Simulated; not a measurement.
Terminations of the (100) surface of alpha tin (Sn plane on top), measured from the surface '1x1 canted dihydride'. Atoms come from or go to: As: rhombohedral As, Ge: germanium, H: ½ H2(g), I: ½ I2(g), N: ½ N2(g), O: ½ O2(g), S: ⅛ S8(g), Se: trigonal Se, Sn: beta tin. ΔE is the energy of forming the row's surface from that one (negative: more stable at these reservoirs); the vacuum level's shift is aligned on the shared bottom. No zero-point or thermal terms. These are constructed structures in small cells; real faces may alloy, dewet or reconstruct in larger ones, and not all known structures of the face are among them. Slabs of about 12 Å, Fermi-Dirac smearing of 0.025 eV. Bottom of the slabs: dihydride, held. Relaxed from the named starts with such symmetry as they have, on meshes of like density; energies extrapolated to zero smearing; spin only where a row says so; no spin-orbit coupling, no U. Brackets mark spin-polarised runs, whose order is one that fits the cell. Where a second, spin-polarised start was run, the lower counts. A dash marks a value that is undefined for that row (no clear gap, or no work function of a gapped slab) or was not read reliably on its mesh.

These are PBE (plane waves to 420 eV, PAW) values and carry that method's errors.

| surface | atoms added per 1x1 | ΔE per 1x1 (eV) | slab gap (eV) | shift of the vacuum level (eV) | work function (eV) |
|---|---|---|---|---|---|
| top plane replaced by Ge dimers, 2x1 | +1 Ge, -2 H, -1 Sn | 0.11 | – | -0.23 | – |
| 1x1 canted dihydride | none | 0.00 | 0.22 | 0.00 | – |
| top plane replaced by bridging O, 1x1 | -2 H, +1 O, -1 Sn | -0.67 | – | 0.09 | 4.74 |
| p(2x1) symmetric dimers [spin start, no net moment] | -2 H | ___ | – | -0.38 | 4.29 |
| 1x1 symmetric dihydride | none | 0.01 | – | 0.02 | – |
| 2x1 dimers with one H each [spin start, no net moment] | -1.5 H | -0.16 | – | 0.00 | 4.66 |
| relaxed from the ideal bulk-terminated 1x1 [spin start, no net moment] | -2 H | ___ | – | -0.10 | 4.57 |
| top plane replaced by bridging Se, 1x1 [spin start, no net moment] | -2 H, +1 Se, -1 Sn | -0.87 | – | 0.99 | – |
| 2x1 dimers with SH on every atom (like top atoms buckled by 0.7 Å) | -1 H, +1 S | -1.08 | – | 0.65 | – |
| 2x1 dimers with I on every atom | -2 H, +1 I | -1.43 | – | 0.81 | – |
| top plane replaced by N dimers, 2x1 | -2 H, +1 N, -1 Sn | ___ | – | -0.44 | 4.33 |
| top plane replaced by As dimers, 2x1 | +1 As, -2 H, -1 Sn | -0.34 | – | 0.22 | 4.91 |

Question: Some entries are withheld; supply them.

Answer: 
- p(2x1) symmetric dimers [spin start, no net moment], ΔE per 1x1 (eV): -0.02
- relaxed from the ideal bulk-terminated 1x1 [spin start, no net moment], ΔE per 1x1 (eV): 0.36
- top plane replaced by N dimers, 2x1, ΔE per 1x1 (eV): 0.60
